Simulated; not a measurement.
**L1₂ (Cu3Au-type) Cu3Au**

Level of theory: r²SCAN (plane waves, PAW).

Numerical settings: plane-wave cutoff 560 eV, 14×14×14 k mesh, Fermi–Dirac smearing 0.05 eV, no spin polarisation, scalar-relativistic PAW data made under PBE.

Cell (relaxed at this level):

```yaml
crystal:
  lattice:
    - [3.73437, 0.00000, 0.00000]
    - [0.00000, 3.73437, 0.00000]
    - [0.00000, 0.00000, 3.73437]
  atoms:
    - { symbol: Cu, position: [0.00000, 0.50000, 0.50000] }
    - { symbol: Cu, position: [0.50000, 0.00000, 0.50000] }
    - { symbol: Cu, position: [0.50000, 0.50000, 0.00000] }
    - { symbol: Au, position: [0.00000, 0.00000, 0.00000] }
```

```
Property                                            Value
------------------------------------------  -------------
bulk modulus B0                                   161 GPa
band gap                                    zero (no gap)
pressure derivative B′ of the bulk modulus            5.3
```

Spin–orbit coupling is not included; it can shift volumes and moduli of such heavy elements.
